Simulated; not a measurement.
## InPd, response to strain

The parent structure is InPd in the CsCl type structure (space group Pm-3m, No. 221; relaxed with 0.1 eV smearing).

```
CELL_PARAMETERS angstrom
      3.24799     0.00000     0.00000
      0.00000     3.24799     0.00000
      0.00000     0.00000     3.24799
ATOMIC_POSITIONS crystal
  In 0.50000 0.50000 0.50000
  Pd 0.00000 0.00000 0.00000
```

Cartesian axes are those of the cell as printed.

Strains are applied to the cell and any free atomic positions relax; under biaxial strain the out-of-plane vector relaxes too.

All numbers come from Kohn–Sham DFT with the PBEsol functional, run with PAW and 420 eV plane waves, spin-orbit coupling left out.

Candidates:
(a) biaxial strain −0.50 %, plane normal [001], relaxed out of plane
(b) biaxial strain −3.00 %, plane normal [001], relaxed out of plane
(c) biaxial strain +1.00 %, plane normal [001], relaxed out of plane
(d) biaxial strain −1.50 %, plane normal [001], relaxed out of plane

Notes on the quantities. in-plane stress: mean in-plane stress (compression positive).

**Question.** Order them by in-plane stress, lowest first.

**Answer.** (c) biaxial strain +1.00 %, plane normal [001], relaxed out of plane (-0.8 GPa), (a) biaxial strain −0.50 %, plane normal [001], relaxed out of plane (+0.3 GPa), (d) biaxial strain −1.50 %, plane normal [001], relaxed out of plane (+1.0 GPa), (b) biaxial strain −3.00 %, plane normal [001], relaxed out of plane (+2.1 GPa)

No phonon test of stability was made. All final runs are without spin polarisation.
